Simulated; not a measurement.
Zincblende GaN stretched in the (111) plane (R3m), the program with r2SCAN with spin-orbit coupling, rigid bands: Condition of this run: biaxial stress in (111) of -16 GPa (compression positive) (the target of the relaxation). band gap 1.44 eV, N_c = 1.37e18 cm⁻³ and N_v = 2.15e19 cm⁻³ at 300 K, direction-averaged conductivity masses of 0.148 mₑ (electrons) and 0.576 mₑ (holes). Take k_BT = 0.02585 eV.

**Question.** What thermal injection velocity √(2k_BT/πm) limits a ballistic channel?

**Answer.** 1.40e7 cm/s for electrons and 7.09e6 cm/s for holes, a ratio of √(m_h/m_e) = 1.97, for dilute carriers and the averaged masses. Under this strain the holes are much lighter along [111] than in the (111) plane, so their velocity in a real channel depends strongly on its direction.

**Question.** What built-in voltage has an abrupt junction with N_A = 1e16 and N_D = 1e17 cm⁻³, all dopants ionised?

**Answer.** V_bi = E_g/e − (k_BT/e) ln(N_c N_v/(N_A N_D)) = 1.44 − 0.02585 × 10.29 = 1.17 V. It follows the computed gap one for one.

**Question.** Find the intrinsic carrier density and the intrinsic Fermi level.

**Answer.** n_i = √(N_c N_v) exp(−E_g/2k_BT) = 5.43e18 × exp(−27.85) = 4.4e6 cm⁻³. The level lies (k_BT/2) ln(N_v/N_c) = 36 meV from mid-gap (positive towards the conduction band). Each 0.1 eV added to the gap lowers n_i by a factor of 6.9.

Rigid, parabolic bands with the computed gap, which r2SCAN typically puts too low, so that n_i comes out too high; masses take one relaxation time for all states. Geometry: cell and atoms relaxed with PBEsol.
